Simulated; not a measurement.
Zr: response to strain

The parent structure is Zr in the hcp (Mg type) structure (space group P6_3/mmc, No. 194; a = 3.2443 Å, c = 5.1580 Å; relaxed with 0.1 eV smearing). Axes: x lies along a and z along c of the hexagonal cell.

Strains are applied to the cell and any free atomic positions relax; under biaxial strain the out-of-plane vector relaxes too.

Level of theory: r2SCAN (PAW, scalar-relativistic without spin-orbit coupling).

Notes on the quantities. pressure: mean of the normal stresses, compression positive.

| change | out-of-plane strain | shortest interatomic distance | pressure |
|---|---|---|---|
| base | – | 3.187 Å | 0.0 GPa |
| biaxial strain +0.50 %, plane normal [001], relaxed out of plane | -0.36 % | 3.185 Å | -0.6 GPa |
| biaxial strain +1.00 %, plane normal [001], relaxed out of plane | -0.72 % | 3.183 Å | -1.1 GPa |
| biaxial strain +1.50 %, plane normal [001], relaxed out of plane | -1.08 % | 3.182 Å | -1.7 GPa |
| biaxial strain +2.00 %, plane normal [001], relaxed out of plane | [?] | 3.180 Å | [?] |
| biaxial strain +2.50 %, plane normal [001], relaxed out of plane | -1.77 % | 3.179 Å | -2.7 GPa |

Question: Complete the table.

Answer: 
- biaxial strain +2.00 %, plane normal [001], relaxed out of plane, out-of-plane strain: -1.42 %
- biaxial strain +2.00 %, plane normal [001], relaxed out of plane, pressure: -2.2 GPa

Stability against distortions was not tested. The final runs are not spin-polarised.
